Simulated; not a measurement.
# Point defect Au interstitial in beta tin

Method: PBE, PAW (plane waves to 420 eV). Details: 32-site cell; 5×5×3 Γ-centred k-points; start: void with 5Sn nearest; no spin–orbit coupling; not converged in cell size; the relaxation kept the symmetry of the starting site; relaxed from one start, so a lower configuration may exist.

Neighbours after relaxation, in Å: of the Au atom: Sn 2.72, Sn 2.72, Sn 2.73, Sn 2.80, Sn 2.80, Sn 3.11, Sn 3.11.

Formation energies E_f are those of the neutral cell. Chemical conditions: host crystal and elements as references (Δμ(Au) = 0.00 eV; Au taken from its element, since no compound that bounds it was computed at this level; only phases computed here count, gases as isolated molecules at 0 K). Reference phases: Au: fcc Au.

The name describes the start; the neighbours show where the atoms ended.

| charge | moment (μB) | largest move off a lattice site (Å) | E_f, host crystal and elements as references (eV) |
|---|---|---|---|
| 0 | not spin-polarised | 0.50 | 0.32 |
